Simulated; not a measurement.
```yaml
crystal:
  lattice:
    - [4.07351, 0.00000, 0.00000]
    - [-2.03676, 3.52777, 0.00000]
    - [0.00000, 0.00000, 6.63856]
  atoms:
    - { symbol: Cd, position: [0.66667, 0.33333, 0.00060] }
    - { symbol: Cd, position: [0.33333, 0.66667, 0.50060] }
    - { symbol: S, position: [0.66667, 0.33333, 0.62460] }
    - { symbol: S, position: [0.33333, 0.66667, 0.12460] }
```

Question: A climbing-image nudged elastic band (LDA functional, plane-wave PAW, nine images) joins this polar cell to its inverse; the largest ionic move is 0.82 Å. What barrier does it give, and what lies along the path?

Answer: 180 meV/atom at a first-order saddle of symmetry P3m1, 1.42 Å along a path of 2.27 Å; the middle image has symmetry P-3m1 and the path passes a local minimum 170 meV/atom above the start. The switched polarisation is 110 μC/cm². The cell is clamped and the switching is periodic in it; domain walls, strain relief and fields are absent. Other reversal paths can lie lower, and the path does not show that the crystal can be switched.
